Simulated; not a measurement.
## Report: rocksalt MgO (Fm-3m), biaxial stress in the (001) plane

Cell and atoms are relaxed with PBEsol to each stress (compression positive); bands and masses by PBEsol, rigid bands (plane waves, PAW, scalar-relativistic). Strains are changes of length against the unloaded cell.

Space group Fm-3m (No. 225); a = b = c = 4.214 Å, α = β = γ = 90.00°

```tsv
atom	site	symmetry	x	y	z
Mg	4a	m-3m	0.0000	0.0000	0.0000
O	4b	m-3m	0.5000	0.5000	0.5000
```
(The calculation used a cell of 2 atoms; values per cell refer to that cell.)

| stress (GPa) | strain [001] (%) | strain [100] (%) | gap (eV) | mₑ* [001] | mₑ* [100] | mₕ* [001] | mₕ* [100] |
|---|---|---|---|---|---|---|---|
| -2.00 | -0.38 | 0.64 | 4.528 | 0.35 | 0.35 | 2.2 | 2.3 |
| -1.00 | -0.19 | 0.31 | 4.577 | 0.35 | 0.35 | 2.2 | 2.3 |
| 0 | 0 | 0 | 4.620 | 0.35 | 0.35 | 2.3 | 2.3 |
| 1.00 | 0.19 | -0.30 | 4.653 | 0.35 | 0.35 | 2.3 | 2.3 |
| 2.00 | 0.37 | -0.59 | 4.686 | 0.35 | 0.36 | 2.3 | 2.2 |

[001] is the normal of the loaded plane; [010] strains as [100]. Masses are conductivity masses at 300 K in electron masses.

Q: From the two loads next to zero, find the biaxial modulus and the ratio of out-of-plane to in-plane strain.

A: Between -1.00 and 1.00 GPa the strain along [100] changes by -0.61 % and that along [001] by 0.38 %. The modulus is 2.00/0.0061 = 330 GPa and the ratio of the strains -0.62 (PBEsol, atoms relaxed). For a cubic (001) plane the ratio is −2C₁₂/C₁₁ and the modulus C₁₁ + C₁₂ − 2C₁₂²/C₁₁, which gives C₁₁ ≈ 290 GPa and C₁₂ ≈ 91 GPa.

Q: How fast does the gap move on either side of zero load?

A: Under tension, (4.577 − 4.620) eV over -1.00 GPa = 43 meV/GPa, or about -14 eV per unit strain; under compression, (4.686 − 4.620) eV over 2.00 GPa = 33 meV/GPa, or about -11 eV per unit strain. The two slopes part by 10 meV/GPa: the gap moves faster under tension. Either sign of load splits the threefold valence-band top, which lowers the gap on both sides and so makes the slopes differ.

Masses are those of dilute carriers in rigid bands with one relaxation time, without polarons. Third decimals of gaps are kept for the arithmetic. Spin-orbit coupling is left out. Every relaxation keeps the rocksalt phase (space group I4/mmm under this load), so a transition, a distortion that breaks the symmetry or fracture can't show.
